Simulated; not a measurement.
The slab is beta-cristobalite SiO2(111) with single silanols, 2x2 cell, lowest Si atoms H-capped and held; cell 10.3 x 10.3 Å at 60°; in-plane lattice constant set by hand; about 7 Å thick over the host's atoms, 24 atoms held. All values below come from PBE-D3(BJ) (plane waves to 420 eV, PAW). k mesh 1 x 1 x 1. The slab states were run without spin polarisation. No spin-orbit coupling. Slab thickness, cell and mesh are as stated and are not converged limits. All energies are electronic energies at 0 K, without vibrations. Each state was relaxed from one prepared geometry.

One H2O a cell is brought to the surface left by an earlier step (HfCl4 exchanges a ligand with a surface O-H group and HCl forms), after HCl has left. Relaxed result near the molecule:

```csv
atom,x (Å),y (Å),z (Å)
H(49),9.760,0.297,9.791
O(50),7.710,4.256,9.184
H(53),12.711,4.782,9.867
H(55),10.051,7.860,9.568
Hf(a0),8.238,4.270,11.002
Cl(a2),6.236,5.095,11.954
Cl(a3),10.031,5.803,10.953
Cl(a4),8.827,1.971,11.250
O(b0),8.713,4.108,13.369
H(b1),7.891,4.349,13.833
H(b2),8.899,3.177,13.585
```

Task: What is the adsorption energy against the free H2O and the slab before, and how much of it is dispersion?

Result: -0.61 eV (negative: bound); the D3 term gives -0.10 eV of it. Bonds to the surface: Hf(a0)-O(b0) 2.42 Å.

The cristobalite slab is an idealised model of a hydroxylated silica surface, not a relaxed bulk phase.
